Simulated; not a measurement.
Starting structure for O2 on the 1x1 (10-10) surface of wurtzite GaN (cut with top plane Ga + N), one in a 2x1 cell, started at the site 'hollow Ga-Ga-N-N'.

Host crystal: wurtzite GaN, with a band gap (PBE, scalar-relativistic without spin-orbit coupling).

```
CELL_PARAMETERS angstrom
      6.43695     0.00000     0.00000
      0.00000     5.24310     0.00000
      0.00000     0.00000    28.50000
ATOMIC_POSITIONS crystal
  Ga 0.25000 0.02811 0.34683
  Ga 0.75000 0.02811 0.34683
  N  0.25000 0.37330 0.33765
  N  0.75000 0.37330 0.33765
  Ga 0.00000 0.49269 0.36591
  Ga 0.50000 0.49269 0.36591
  N  0.00000 0.86834 0.36879
  N  0.50000 0.86834 0.36879
  Ga 0.00000 0.00004 0.43656
  Ga 0.50000 0.00004 0.43656
  N  0.00000 0.37432 0.43473
  N  0.50000 0.37432 0.43473
  Ga 0.25000 0.49484 0.46645
  Ga 0.75000 0.49484 0.46645
  N  0.25000 0.87236 0.46737
  N  0.75000 0.87236 0.46737
  Ga 0.25000 0.99484 0.53355
  Ga 0.75000 0.99484 0.53355
  N  0.25000 0.37236 0.53263
  N  0.75000 0.37236 0.53263
  Ga 0.00000 0.50004 0.56344
  Ga 0.50000 0.50004 0.56344
  N  0.00000 0.87432 0.56527
  N  0.50000 0.87432 0.56527
  Ga 0.00000 0.99269 0.63409
  Ga 0.50000 0.99269 0.63409
  N  0.00000 0.36834 0.63121
  N  0.50000 0.36834 0.63121
  Ga 0.25000 0.52811 0.65317
  Ga 0.75000 0.52811 0.65317
  N  0.25000 0.87330 0.66235
  N  0.75000 0.87330 0.66235
  O  0.02650 0.68051 0.71147
  O  0.14302 0.68051 0.74656
```

Computed with PBE with D3(BJ) dispersion (plane waves to 420 eV, PAW).

Slab: 34 atoms, 9.3 Å thick at the start under the adsorbate (thin: gaps and levels are the slab's own); k 3x4x1, smearing 0.01 eV, dipole-corrected; 16 atoms held, the rest relaxed; no symmetry held; spin-polarised from one start with parallel moments (other orders not tried), no spin-orbit, no U. Held atoms (counted from 1): 1, 2, 3, 4, 5, 6, 7, 8, 9, 10, 11, 12, 13, 14, 15, 16.

Question: Which atoms move most when this structure relaxes, how far, and what energy is gained?

Answer: the energy falls by 1.34 eV. The run ends with a moment of 2.0 μB a cell. At the end the O2 is bonded to 2 Ga. In D3-corrected PBE it is, or lies within 0.03 eV of, the lowest of the starts that converged. Moves over a fifth of the largest (Å, atoms counted from 1):

```
atom    Δx     Δy     Δz
----  ----  -----  -----
O34   2.94  -1.40  -0.68
O33   2.37  -1.38   0.31
```

Path of the relaxation:

```json
[
 {"step": "1", "E − E_final (eV)": "1.344"},
 {"step": "6", "E − E_final (eV)": "0.307"},
 {"step": "11", "E − E_final (eV)": "0.254"},
 {"step": "16", "E − E_final (eV)": "0.223"},
 {"step": "21", "E − E_final (eV)": "0.179"},
 {"step": "26", "E − E_final (eV)": "0.147"},
 {"step": "31", "E − E_final (eV)": "0.075"},
 {"step": "37", "E − E_final (eV)": "0.000"}
]
```
